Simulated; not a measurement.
# Response to strain in SrTe

The parent structure is SrTe in the rock salt structure (space group Fm-3m, No. 225).

```yaml
crystal:
  lattice:
    - [0.00000, 3.30333, 3.30333]
    - [3.30333, 0.00000, 3.30333]
    - [3.30333, 3.30333, 0.00000]
  atoms:
    - { symbol: Sr, position: [0.00000, 0.00000, 0.00000] }
    - { symbol: Te, position: [0.50000, 0.50000, 0.50000] }
```

Cartesian axes are those of the cell as printed.

Strains are applied to the cell and any free atomic positions relax; under biaxial strain the out-of-plane vector relaxes too; under stress the whole cell relaxes.

Method: Kohn–Sham DFT with the PBEsol functional, run with PAW and 420 eV plane waves, spin-orbit coupling left out.

```tsv
case	volume per atom	space group	smallest direct gap	electron mass
base	36.05 Å³	Fm-3m (No. 225)	2.33 eV	1.3 mₑ along k, 0.24 mₑ across (at X)
biaxial strain +1.62 %, plane normal [001], relaxed out of plane	[?]	I4/mmm (No. 139)	[?]	[?]
biaxial strain −3.23 %, plane normal [111], relaxed out of plane	34.76 Å³	R-3m (No. 166)	2.10 eV	1.3 mₑ along k, 0.23 mₑ across (at X)
biaxial strain +4.22 %, plane normal [111], relaxed out of plane	37.57 Å³	R-3m (No. 166)	2.20 eV	1.3 mₑ along k, 0.25 mₑ across (at X)
uniaxial strain ε_xx = −0.58 %	35.84 Å³	I4/mmm (No. 139)	2.31 eV	1.3 mₑ along k, 0.24 mₑ across (at X)
tensor shear ε_yz = +0.46 %	36.05 Å³	Immm (No. 71)	2.30 eV	1.3 mₑ along k, 0.24 mₑ across (at X)
uniaxial stress, 3 GPa compression along z	35.21 Å³	I4/mmm (No. 139)	2.24 eV	1.2 mₑ along k, 0.24 mₑ across (at X)
```

### Question
What belongs in the blanks?

### Answer

- biaxial strain +1.62 %, plane normal [001], relaxed out of plane, volume per atom: 37.08 Å³
- biaxial strain +1.62 %, plane normal [001], relaxed out of plane, smallest direct gap: 2.36 eV
- biaxial strain +1.62 %, plane normal [001], relaxed out of plane, electron mass: 1.3 mₑ along k, 0.26 mₑ across (at X)

Spin-orbit coupling, missing from the scalar runs, can matter with Te. Effective masses come from finite differences of ±0.01 Å⁻¹. Along k means along the line from Γ to the band edge. Beyond what the load breaks, stability against distortions was not tested.
